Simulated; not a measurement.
**Carrier properties of ZnS under load (space group Imm2)**

Here is the system:

```xyz
2
Lattice="0.0284 2.7083 2.6417 2.7083 0.0284 2.6417 2.7367 2.7367 0.0000" Properties=species:S:1:pos:R:3 pbc="T T T"
Zn     0.0000     0.0000     0.0101
S      1.3683     1.3683     1.3107
```

All values below come from PBEsol with spin-orbit coupling, rigid bands (plane waves, PAW). Condition of this run: uniaxial stress along [110] of -2 GPa (compression positive) (the target of the relaxation). How the cell was made: cell and atoms relaxed with PBEsol, then loaded as said.

```json
{
  "band_gap": "1.97 eV",
  "electron conductivity mass (300 K, dilute)": "0.177 mₑ",
  "hole conductivity mass (300 K, dilute)": "0.78 (x), 0.78 (y), 0.74 (z) mₑ",
  "effective density of states N_c (300 K)": "1.9e18 cm⁻³",
  "effective density of states N_v (300 K)": "2.3e19 cm⁻³",
  "density_of_states_mass_electrons": "0.176 mₑ",
  "density_of_states_mass_holes": "0.94 mₑ",
  "Seebeck coefficient, n-type 1e19 cm⁻³, 300 K": "-103 μV/K",
  "Seebeck coefficient, p-type 1e19 cm⁻³, 300 K": "346 μV/K",
  "best p-type power factor at 300 K for τ = 10 fs (best axis; densities from 1e16 to 1e21 cm⁻³ tried, whether or not they can be reached)": "14.1 μW/(cm·K²) at 3e20 cm⁻³"
}
```

Rigid bands; masses and Seebeck coefficients take one relaxation time τ for all states and one kind of carrier; polarons and phonon drag are left out. The hole masses come from the diagonal of the conductivity tensor along the cube axes x, y and z. They hide its large xy element: holes are heavier along the stress axis [110] than along [1-10].
